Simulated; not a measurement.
System: tetragonal perovskite PbTiO₃. Method: PBE0 (plane waves, PAW).

Run with plane-wave cutoff 460 eV, 6×6×6 k mesh, Fermi–Dirac smearing 0.01 eV, no spin polarisation, scalar-relativistic PAW data made under PBE.

Cell (measured lattice):

```yaml
crystal:
  lattice:
    - [3.90400, 0.00000, 0.00000]
    - [0.00000, 3.90400, 0.00000]
    - [0.00000, 0.00000, 4.15200]
  atoms:
    - { symbol: Ti, position: [0.50000, 0.50000, 0.53652] }
    - { symbol: Pb, position: [0.00000, 0.00000, 0.99549] }
    - { symbol: O, position: [0.50000, 0.50000, 0.11059] }
    - { symbol: O, position: [0.00000, 0.50000, 0.61570] }
    - { symbol: O, position: [0.50000, 0.00000, 0.61570] }
```

Estimate the band gap, smallest direct gap on the k points sampled and Γ–Γ gap that the calculation returns.


band gap: 3.63 eV (on the SCF k mesh)
smallest direct gap on the k points sampled: 4.14 eV
Γ–Γ gap: 5.49 eV

Note: cell and atoms aren't relaxed at this level (largest force component 0.44 eV/Å, pressure -1.2 GPa).

Spin–orbit coupling is not included; with these elements it can move the gap by several tenths of an eV or more.

Static lattice: no zero-point or thermal effects.
